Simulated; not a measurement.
An input (PBE-D3(BJ), PAW, cutoff 420 eV, scalar-relativistic without spin-orbit coupling):

Input:
```yaml
crystal:
  lattice:
    - [2.7469012194, 0, 0]
    - [-1.3734506097, 2.3788862376, 0]
    - [0, 0, 13.281307374]
  atoms:
    - { symbol: Mo, position: [0.3333333333, 0.6666666667, 0.25] }
    - { symbol: Mo, position: [0.6666666667, 0.3333333333, 0.75] }
    - { symbol: Ir, position: [0.3333333333, 0.6666666667, 0.5873917421] }
    - { symbol: Ir, position: [0.6666666667, 0.3333333333, 0.0873917421] }
    - { symbol: Ir, position: [0.6666666667, 0.3333333333, 0.4126082579] }
    - { symbol: Ir, position: [0.3333333333, 0.6666666667, 0.9126082579] }
basis: { ecutwfc: 420, ecutrho_ratio: 4, xc_grid: 2, fft_grid_basis: typed }
kpoints: { mp_grid: { grid: [19, 19, 4] } }
hamiltonian:
  xc: pbe
  dispersion: d3bj
  pseudopotentials: { kind: paw }
scf: { occupations: { method: fermi_dirac, width: 0.05 }, convergence: { dr2_threshold: 0.0000000006 } }
output: { forces: true, stress: true }
checkpoint: { write: state.ck, write_every: 1000 }
```

Problem. Which symmetry and how many k-points will the program report, and about how many plane waves at Γ?

Solution. Space group P63/mmc (ITA 194) with 24 operations, k-points 120 of 1444, and 1695 plane waves at Γ.

Whether these cells are dynamically stable was not tested. The final runs are not spin-polarised. The cell was made from MoSe2 by this change: Se → Ir; the result is a hypothetical phase, not in the database extracts checked. MoIr2 changed shape or symmetry markedly on relaxing and may have left the parent's structure type.
